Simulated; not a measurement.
Consider the reaction energy. Reaction: 1/3 HC24 (P1) + 1/2 H2 (gas) → 4/3 HC6 (Cm). A negative value means that the right-hand side lies lower.

HC6 (Cm), 14 atoms in the cell; this is a structure built by hand that this text hasn't matched to a measured one, k-point mesh 14×14×6 on the run's own vectors.
```
CELL_PARAMETERS angstrom
      0.00000     2.46747     0.00000
      6.42173    -1.23374    -0.13989
      0.14680     0.00000    -7.54674
ATOMIC_POSITIONS crystal
  C  0.98420 0.96840 0.99865
  C  0.42862 0.85723 0.99892
  C  0.01635 0.03271 0.46614
  C  0.89971 0.79942 0.48631
  C  0.31757 0.63514 0.99908
  C  0.76210 0.52419 0.99913
  C  0.34608 0.69215 0.49619
  C  0.23305 0.46610 0.51665
  C  0.65106 0.30212 0.99891
  C  0.09547 0.19094 0.99869
  C  0.67938 0.35877 0.52661
  C  0.56279 0.12559 0.54704
  H  0.03913 0.07826 0.32338
  H  0.54005 0.08009 0.68975
```

HC24 (P1), 25 atoms in the cell; this is a structure built by hand that this text hasn't matched to a measured one, k-point mesh 7×5×5 on the run's own vectors. It has an odd number of electrons and was run with no starting moments, so a magnetic state that wasn't sought may lie lower.
```
C24H
1.0
    4.93997    -0.00057     0.00049
   -1.23573     6.41739    -0.00943
    0.00066    -0.00977     6.82550
C H
24 1
Direct
  0.89501   0.05126   0.03961
  0.66819   0.16472   0.99634
  0.11386   0.94461   0.50933
  0.16945   0.16699   0.50891
  0.39550   0.05297   0.99542
  0.17857   0.16492   0.99595
  0.61354   0.94459   0.50915
  0.66909   0.16701   0.50888
  0.22970   0.38346   0.98989
  0.00610   0.49466   0.99263
  0.44708   0.27813   0.50710
  0.50259   0.50027   0.50606
  0.72689   0.38404   0.99036
  0.50596   0.49509   0.98610
  0.94707   0.27818   0.50798
  0.00262   0.50035   0.50662
  0.56202   0.71750   0.99323
  0.33965   0.82822   0.99895
  0.78033   0.61125   0.50655
  0.83585   0.83340   0.50903
  0.06127   0.71602   0.99624
  0.83787   0.82315   0.99951
  0.28042   0.61135   0.50640
  0.33592   0.83342   0.50822
  0.89547   0.05446   0.20425
```

An isolated H2 molecule (singlet) in a box of 11 × 11 × 13 Å.

Computed with an electronic-structure code (plane waves, PAW), the program's default PAW set, cutoff 420 eV, 500 eV for r2SCAN. The structures are at rest with PBE+D3(BJ); other levels are single points on them. Neutral cells; Fermi-Dirac smearing of at most 0.05 eV in the solids, energies taken to zero width. The lattices are those relaxed with PBE+D3(BJ), so at other levels the solids can be strained, which adds to the spread. Larger cells are relaxed from a start prepared with the learned potential CHGNet, on a coarser mesh till forces fall under 0.03 eV/Å, which some starts already meet. A dispersion term (D3(BJ), or D4 for r2SCAN) was computed beside these levels and is taken off wherever the name lacks it. Nuclei at rest; no vibrational terms. Cells are local rest points, mostly with their start's symmetry.

### Question
What is the computed value (PBE+D3(BJ))?

### Answer
-0.25 eV, for 1/3 HC24 (P1) + 1/2 H2 (gas) → 4/3 HC6 (Cm).

### Question
What do the other levels give, and how wide is the spread?

### Answer
```csv
Level,value (eV),less PBE+D3(BJ)
r2SCAN,-0.28,-0.03
r2SCAN+D4,-0.25,0.00
```

The levels shown span only 0.03 eV, too little to tell them apart.

The program is a quantum-chemistry and plane-wave code.
